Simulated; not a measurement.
Surface energy of the (0001) surface of WC-type MoN in its 1x1 cell (cut with top plane Mo, bottom plane N), outermost plane spacing 1.43 Å in the ideal cut, worked from total energies, which count from the potentials' own zero.

These are PBE (plane waves to 420 eV, PAW) values and carry that method's errors.

Slab: 4 atoms, Mo2N2, 4.3 Å thick at the start (thin: gaps and levels are the slab's own); k 15x15x1, smearing 0.1 eV, dipole-corrected; all atoms relaxed; start symmetry kept, larger cells not searched; no spin, no spin-orbit, no U.

```
quantity                                              value
-------------------------------------------  --------------
slab, Mo2N2                                  -10679.3540 eV
bulk cell, MoN, on the slab's in-plane mesh   -5340.6368 eV
area of one face                                   7.141 Å²
```

### Question
What surface energy follows, as the mean over the slab's two faces?

### Answer
the slab holds N = 2 bulk cells, so E(slab) − N·E(bulk) = 1.920 eV. Divided by 2A = 14.28 Å² this is 134.4 meV/Å², and with 1 eV/Å² = 16.02 J/m², γ = 2.15 J/m².
